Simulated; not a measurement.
# What x(Y) = 0.25, 8 atoms, Pmmm does to ZrN

The reference is ZrN in the rock salt structure (space group Fm-3m, No. 225; a = 4.586 Å).

The other end (x = 1) is YN in the rock salt structure (space group Fm-3m, No. 225): 14.67 Å³/atom, gap 0.58 eV.

Modification: Y replaces 25.0 % of the Zr, ordered in a cell of 8 atoms (starting symmetry Pmmm) and fully relaxed.

All numbers come from r2SCAN, no SOC. Γ-centred 14×10×7 mesh, Fermi–Dirac width 0.05 eV, for the changed cell.

The volume per atom grows by 0.54 Å³ (12.06 Å³ → 12.60 Å³) and the shortest interatomic distance shrinks by 0.019 Å to 2.274 Å. The band gap remains zero and the mixing energy comes out as +0.01 eV/atom (to 0.01 eV only: unlike meshes or grids). The deviation of the volume from the linear (Vegard-type) interpolation comes out as -0.9 % and the mean first-shell distances comes out as Zr–N 2.315 Å (end compound 2.293 Å), Y–N 2.362 Å (end compound 2.448 Å).

Final structure:

```
CELL_PARAMETERS angstrom
      3.28398     0.00000     0.00000
      0.00000     4.65530     0.00000
      0.00000     0.00000     6.59095
ATOMIC_POSITIONS crystal
  N  0.00000 0.00000 0.76121
  N  0.50000 0.50000 0.50000
  N  0.00000 0.00000 0.23879
  N  0.50000 0.50000 0.00000
  Zr 0.00000 0.50000 0.75569
  Y  0.50000 0.00000 0.50000
  Zr 0.00000 0.50000 0.24431
  Zr 0.50000 0.00000 0.00000
```

Each cell is one ordered arrangement of few atoms, which overstates ordering effects compared with a random alloy. No phonon test of stability was made. The final runs are not spin-polarised. An odd electron count without spin: YZr3N4 and ZrN.
